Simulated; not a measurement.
```xyz
2
Lattice="3.3365 0.0000 0.0000 -1.6682 2.8895 0.0000 0.0000 0.0000 5.3658" Properties=species:S:1:pos:R:3 pbc="T T T"
Na     0.0000     1.9263     1.3414
Na     1.6682     0.9632     4.0243
```

All values below come from PBEsol, DFPT electron-phonon coupling, linearised Boltzmann equation (plane waves, PAW, scalar-relativistic). Condition of this run: hydrostatic pressure 5 GPa (the target of the relaxation). How the cell was made: relaxed with this functional, without spin-orbit coupling, then loaded as said.

Question: What phonon-limited resistivity does this give at 273 K?

Answer: 1.15 (x), 1.15 (y), 1.09 (z) μΩ·cm.

Question: And the electrons' mean free path at that temperature?

Answer: 99 (x), 99 (y), 101 (z) nm, weighted by the current that each state carries. Wires not much wider than this gain resistivity from their walls.

A metal at this level (no band gap). Only scattering by harmonic phonons is included (no impurities, grain boundaries, electron-electron scattering or thermal expansion). Spin-orbit coupling is left out. Halving the electron mesh (28x28x16) moves the resistivity by up to 7 % at 273 K, the mean free path by up to 5 %. Smearing 0.20 eV; phonons on a 5x5x3 q mesh, which this run doesn't test.

Na (P6_3/mmc) is not the form stable at room temperature and pressure; it is a metastable, high-pressure, high- or low-temperature or hypothetical form.
